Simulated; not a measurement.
# bcc Mo (1 1 0) on Si0.75Ge0.25, ordered (0 0 1), P on 2 of 4 substrate sites at each interface (film strained to the substrate, started from cuts of the bulks and a machine-learned relaxation; slabs Ge10Si30P4 and Mo45, which can lie off the formulas)

A periodic stack without vacuum, bcc Mo (1 1 0) on Si0.75Ge0.25, ordered (0 0 1), P on 2 of 4 substrate sites at each interface (film strained to the substrate, started from cuts of the bulks and a machine-learned relaxation; slabs Ge10Si30P4 and Mo45, which can lie off the formulas): substrate slab Ge10Si30P4, film Mo45, surface cells [[-1, 1], [-1, -1]] and [[-4, -1], [-3, -3]], film strained by -4.7 and +1.1 %, outermost planes Si/Si and Mo/Mo as cut, which need not be the usual terminations and can put a slab off its formula.

The start was prepared with a machine-learned potential, and the result is one local minimum, with the in-plane cell held and forces under 0.04 eV/Å; the film can end far from its bulk form.

All values below come from PBE (plane waves to 420 eV, PAW). Spin–orbit coupling is left out; the runs are not spin-polarised; PBE gaps are too small against experiment. Its k-point mesh 4×4×1, Fermi–Dirac width 0.05 eV.

interface area: 61.2 Å²
period: 26.18 Å
heights between the nearest atoms of the two slabs at the two interfaces: 1.73 and 1.48 Å
Mo–Si contacts across the interfaces within 1.22 times the sum of covalent radii: 18, mean 2.69 Å
Mo–P contacts across the interfaces within 1.22 times the sum of covalent radii: 13, mean 2.53 Å
Ge–Mo contacts across the interfaces within 1.22 times the sum of covalent radii: 5, mean 2.91 Å

```
CELL_PARAMETERS angstrom
      7.82431    -0.00021    -0.03579
      0.00007     7.82381    -0.09522
     -2.07438    -2.27016    26.21838
ATOMIC_POSITIONS crystal
  Ge 0.55494 0.56402 0.18390
  Ge 0.10477 0.04131 0.18228
  Si 0.54972 0.05286 0.18554
  Si 0.08388 0.54929 0.18256
  P  0.58462 0.09358 0.03784
  P  0.02582 0.88516 0.04371
  Si 0.61430 0.57174 0.04675
  Si 0.95499 0.30168 0.03925
  Ge 0.77360 0.26512 0.10326
  Ge 0.31515 0.73928 0.06119
  Si 0.27709 0.27187 0.05938
  Si 0.79844 0.79890 0.08407
  Si 0.81046 0.02170 0.14907
  Si 0.29981 0.52331 0.12285
  Si 0.31907 0.03107 0.11559
  Si 0.80832 0.56393 0.13715
  Ge 0.63885 0.60423 0.39413
  Ge 0.12677 0.13245 0.39645
  Si 0.63305 0.13629 0.39375
  Si 0.12708 0.61164 0.39590
  Si 0.57745 0.32215 0.23541
  Si 0.09636 0.81199 0.23771
  Si 0.57611 0.82749 0.23985
  Si 0.09638 0.31610 0.23352
  Ge 0.85302 0.33364 0.28521
  Ge 0.35153 0.83661 0.29655
  Si 0.34835 0.33858 0.28865
  Si 0.85213 0.83773 0.28746
  Si 0.86377 0.10398 0.34040
  Si 0.36364 0.58977 0.34517
  Si 0.36650 0.11905 0.34389
  Si 0.87217 0.60339 0.33932
  Si 0.67699 0.38624 0.45529
  Si 0.14067 0.88294 0.44386
  Si 0.62450 0.88910 0.43657
  Si 0.14471 0.39557 0.45471
  Ge 0.94079 0.40667 0.52341
  Ge 0.40557 0.91602 0.49783
  Si 0.42383 0.41329 0.49809
  Si 0.88451 0.88744 0.48356
  P  0.86223 0.06698 0.55379
  P  0.45273 0.67155 0.54841
  Si 0.45823 0.19071 0.55216
  Si 0.84708 0.71879 0.54901
  Mo 0.99960 0.58378 0.62103
  Mo 0.66205 0.70206 0.62254
  Mo 0.00013 0.26004 0.61990
  Mo 0.65959 0.37202 0.62553
  Mo 0.00494 0.91860 0.62546
  Mo 0.33220 0.47951 0.62187
  Mo 0.66747 0.04064 0.62036
  Mo 0.31981 0.14363 0.62899
  Mo 0.32657 0.81561 0.62368
  Mo 0.85388 0.84218 0.70922
  Mo 0.52096 0.95109 0.70973
  Mo 0.85728 0.50901 0.70879
  Mo 0.52016 0.61938 0.70955
  Mo 0.85306 0.17404 0.70830
  Mo 0.18985 0.73006 0.70869
  Mo 0.52376 0.28621 0.70964
  Mo 0.18859 0.39908 0.70954
  Mo 0.18508 0.06652 0.71166
  Mo 0.71284 0.09272 0.79638
  Mo 0.37996 0.20259 0.79670
  Mo 0.71285 0.75895 0.79666
  Mo 0.38084 0.86893 0.79637
  Mo 0.71303 0.42630 0.79616
  Mo 0.04566 0.98112 0.79560
  Mo 0.37972 0.53618 0.79590
  Mo 0.04468 0.64886 0.79642
  Mo 0.04522 0.31736 0.79679
  Mo 0.57101 0.34325 0.88308
  Mo 0.23921 0.45416 0.88190
  Mo 0.57095 0.00803 0.88327
  Mo 0.23926 0.12152 0.88250
  Mo 0.57225 0.67627 0.88391
  Mo 0.90753 0.23281 0.88159
  Mo 0.23250 0.78816 0.88233
  Mo 0.90443 0.90069 0.88439
  Mo 0.90038 0.56937 0.88461
  Mo 0.42197 0.59585 0.96758
  Mo 0.09846 0.70090 0.96850
  Mo 0.42351 0.26231 0.97169
  Mo 0.09982 0.37338 0.96703
  Mo 0.42162 0.92603 0.96602
  Mo 0.76532 0.47711 0.96929
  Mo 0.08751 0.04019 0.97023
  Mo 0.75413 0.14529 0.96671
  Mo 0.76087 0.81349 0.98134
```
